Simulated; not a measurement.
Take GaCuSe$_{2}$ in the chalcopyrite structure (space group I-42d, No. 122; a = 5.672 Å, c = 11.263 Å) as the base. Axes: x, y, z lie along a, b, c of the conventional cell.

Method: PBE, PAW, 420 eV (scalar-relativistic without spin-orbit coupling).

For the base:

- Shortest interatomic distance: 2.430 Å
- Pressure: 0.0 GPa
- Band gap: zero

Now apply this change: the cell is stretched by 5.25 % along x with no lateral relaxation; the atoms relax in the strained cell.

**Question.** How does this affect the energy relative to the base, shortest interatomic distance, pressure, largest internal atomic displacement and band gap?

**Answer.** The energy rises by 16 meV/atom; the shortest interatomic distance goes up by 0.048 Å to 2.478 Å; the pressure (mean of the normal stresses, compression positive) goes from zero to -2.7 GPa; the largest internal atomic displacement amounts to 0.023 Å; the band gap stays zero.

Stability against distortions was not tested. The final runs are not spin-polarised. Gaps under 0.05 eV, about the width of the smearing, are given as zero. A zero or small gap of GaCuSe2 can be the functional's error rather than a property of the material.
